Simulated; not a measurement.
Rutile FeF2 was calculated with r²SCAN (PAW).

Settings: plane-wave cutoff 560 eV, 12×12×16 k mesh (along the axes of the cell as run), Fermi–Dirac smearing 0.05 eV, spin-polarised with parallel moments, scalar-relativistic PAW data made under PBE.

Computed at the level's own relaxed cell.

Task: Give the computed equilibrium volume per atom, lattice parameter a and bulk modulus.

Result: 
* **equilibrium volume per atom**: 12.07 Å³/atom
* **lattice parameter a**: 4.655 Å
* **bulk modulus**: 110 GPa

Note: the magnetic order was assumed, not searched for or taken from measurement; the relaxation could not lower the start's symmetry, so the cell can be a saddle point above a distorted one; without U or exact exchange, gaps and moments of open d shells tend to come out too small; the bulk modulus comes from volumes at which shape and atoms were relaxed.
